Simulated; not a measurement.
For MgSe (P6₃mc, No. 186; start mp-1018040; another space group than a measured phase of this formula), LDA (plane waves, PAW) gives:

| Quantity | Value |
|---|---|
| lattice parameter a | 4.172 Å |
| lattice parameter c | 6.714 Å |

Q: What does PBE-D4 (plane waves, PAW) give for the same quantities?

A: 
- lattice constant a: 4.209 Å (increases by 0.9 %)
- lattice parameter c: 6.786 Å (goes up by 1.1 %)

Changes are worked out from the printed values.

Unless a cell is named, each level is at its own relaxed cell (LDA 25.30, PBE-D4 26.03 Å³/atom).

Caveats: the relaxation could not lower the start's symmetry, so the cell can be a saddle point above a distorted one (LDA, PBE-D4). The program's density-functional and Hartree–Fock values are scalar-relativistic unless marked +SOC, with PAW data made under PBE.

A start named mp-… is a Materials Project structure, which can be a computed phase never made.
